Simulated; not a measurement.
The parent structure is AlRu in the CsCl type structure (space group Pm-3m, No. 221; a = 3.005 Å; relaxed with 0.1 eV smearing).

Structures relaxed with PBE (PAW; 420 eV plane waves; no spin-orbit coupling).

Base:

Simulated powder pattern, Co Kα, λ = 1.79026 Å (kinematic, ideal powder, no thermal factors, no anomalous dispersion; the 14 strongest lines at most, above 2 %, up to 2θ = 90°):

```csv
2θ (°),I/Imax (%),hkl
34.66,48,(100)
49.83,100,(110)
62.13,12,(111)
73.14,16,(200)
83.54,15,(210)
```

After one change:

Simulated powder pattern, Co Kα, λ = 1.79026 Å (kinematic, ideal powder, no thermal factors, no anomalous dispersion; the 14 strongest lines at most, above 2 %, up to 2θ = 90°):

| 2θ (°) | I/Imax (%) |
|---|---|
| 34.31 | 48 |
| 49.31 | 100 |
| 61.44 | 12 |
| 72.30 | 16 |
| 82.53 | 15 |

### Question
What was done to the base?
(A) isotropic strain −1.50 %
(B) isotropic strain −0.50 %
(C) isotropic strain +1.00 %
(D) isotropic strain +3.00 %

### Answer
C, isotropic strain +1.00 %. Its volume per atom is 13.98 Å³ against 13.57 Å³, and its space group is Pm-3m (No. 221).

Whether these cells are dynamically stable was not tested. All final runs are without spin polarisation.
